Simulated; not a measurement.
```yaml
crystal:
  lattice:
    - [0.02548, 2.96333, 2.96333]
    - [2.96333, 0.02548, 2.96333]
    - [2.98882, 2.98882, 0.00000]
  atoms:
    - { symbol: Cd, position: [0.00177, 0.00177, 0.99823] }
    - { symbol: S, position: [0.24823, 0.24823, 0.25177] }
```

No spin polarisation.

All numbers come from PBE, no spin-orbit coupling. Γ-centred 10×10×10 mesh, Fermi–Dirac width 0.05 eV.

**Question.** Predict the gap character.

**Answer.** Direct at Γ.

**Question.** Estimate the valence-band top at Γ (three highest levels, from the VBM).

**Answer.** 0.00, -0.03, -0.06 eV.

The cells carry an imposed strain or load. Whether these cells are dynamically stable was not tested. The cell was made from CdS in the zinc blende structure (space group F-43m, No. 216) by this change: tensor shear ε_xy = +0.86 %.
